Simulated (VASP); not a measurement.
# Be2C: energy against strain

Be2C (antifluorite, Fm-3m, 6.761 Å³/atom and stress up to 0.18 GPa in the relaxed cell, cube axes along x, y and z) under an equal strain ε along x and y, with z held. PBE in VASP (plane waves, PAW), 600 eV, 12×12×12 Γ-centred mesh, Gaussian smearing 0.05 eV; ions are relaxed, or left where forces stay under 0.02 eV/Å, within the symmetry of each cell.

Here s stands for strain and y for E less E0.

| strain (%) | E less E0 (meV/atom) |
|---|---|
| -3.00 | ? |
| -1.50 | 6.16 |
| -1.00 | 2.80 |
| -0.50 | 0.76 |
| 0.00 | 0.00 |
| 0.50 | 0.48 |
| 1.00 | 2.17 |
| 1.50 | 5.04 |

Fit y against s with a parabola, and predict the withheld value at s = -3.00.

Least squares gives y = -0.002 - 0.3500·s + 2.4895·s². Residuals (row less fit): 0.036, -0.038, -0.035, 0.002, 0.035, 0.032, -0.034; standard error 0.043 (degrees of freedom: 4). Twice the quadratic coefficient over the volume, 2 × 2.4895 meV × 10⁴ × 0.1602 / 6.761 Å³, is the elastic constants 2(C11 + C12) = 1180 ± 9 GPa (± standard error of the fit, which holds the terms cut off). At the withheld row, y = -0.002 - 0.3500 × (-3.0) + 2.4895 × (-3.0)² = 23.454 meV/atom. The calculation gives 24.55 meV/atom, 1.096 meV/atom above the prediction (4.5 % of the range of y in the table). The row lies outside the fitted rows, so this is an extrapolation. From the scatter of the fitted rows alone, a prediction at this place has a standard error of 0.164 meV/atom, so the miss is 6.7 times that.

A polynomial of degree 3 through the 12 other runs of the series gives 24.53 there, so most of the miss is curvature that the fit leaves out. Rows are the converged runs of the series near zero and its far end, less any whose ions stayed unrelaxed beside relaxed ones; series whose fitted rows scatter by over a few per cent of the range, as at a crossing or softening among them, aren't shown in this form. Most that stay on the fit to the last digits aren't either.
